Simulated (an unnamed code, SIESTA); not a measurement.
**One structure in several programs: CdS (P6_3mc, 8 atoms in the cell)**

Self-consistent single point.

```xyz
8
Lattice="4.1822 0.0000 0.0000 -2.0911 3.6219 0.0000 0.0000 0.0000 13.6914" Properties=species:S:1:pos:R:3 pbc="T T T"
Cd     0.0000     0.0000     0.0000
Cd     0.0000     0.0000     6.8457
Cd     2.0911     1.2073    10.2710
Cd     0.0000     2.4146     3.4253
S      0.0000     0.0000    11.1196
S      0.0000     0.0000     4.2739
S      2.0911     1.2073     7.7122
S      0.0000     2.4146     0.8665
```

Shared settings, as the unnamed code writes them: kpoints.mp_grid.grid = 4 4 2; scf.occupations.method = gaussian; scf.occupations.width = 0.1 eV. Potentials and cutoffs stand in the table.

```json
[
 {"code": "SIESTA", "model": "GGA PBE, numerical atomic orbitals DZP, PseudoDojo PBE standard norm-conserving potentials (rewritten from UPF to PSML)", "pressure (GPa)": "-0.20", "largest force (eV/Å)": "0.085", "gap on the mesh (eV)": "1.294", "cutoff": "grid 300 Ry"},
 {"code": "unnamed code", "model": "PBE, default PAW files", "pressure (GPa)": "0.25", "largest force (eV/Å)": "0.082", "gap on the mesh (eV)": "1.071", "cutoff": "420 eV"}
]
```

Size of the force on each atom (eV/Å): Sizes of forces hide their directions.

| code | Cd1 | Cd2 | Cd3 | Cd4 | S5 | S6 | S7 | S8 |
|---|---|---|---|---|---|---|---|---|
| SIESTA | 0.002 | 0.002 | 0.012 | 0.012 | 0.085 | 0.085 | 0.072 | 0.072 |
| unnamed code | 0.004 | 0.004 | 0.008 | 0.008 | 0.082 | 0.082 | 0.070 | 0.070 |

Gaps are read on the mesh.

The spread over the programs that give each value: pressure within 0.45 GPa; largest force within 0.003 eV/Å; gap on the mesh within 0.223 eV.

SIESTA uses small atom-centred bases, whose incompleteness enters pressures, forces and empty levels differently from a plane-wave cutoff. The unnamed code's pressure is given at a fixed set of plane waves, as the other plane-wave codes print theirs; with its correction for the finite basis it is 0.29 GPa.

On the base mesh (6 6 2) the same programs gave: the unnamed code pressure 0.18 GPa, gap on the mesh 1.077 eV; SIESTA pressure -0.27 GPa, gap on the mesh 1.300 eV. The forces aren't converged on the 4 4 2 mesh: on 6 6 2 the larger ones are on S7 and S8 (unnamed code 0.082, SIESTA 0.084 eV/Å), not on S5 and S6 (0.073 and 0.075 eV/Å). On the forces, the programs agree with each other more closely than either does with its own result on the other mesh; for pressure and gap it is the other way round.

The starting cell was generated: these elements placed on a structure prototype, without a prior relaxation; it need not be a known phase or ordering of this composition. Its lattice was rescaled by a random factor within 2.5 % of one.

Left out of this page: CP2K (on another mesh).

Keys are those of the unnamed code.
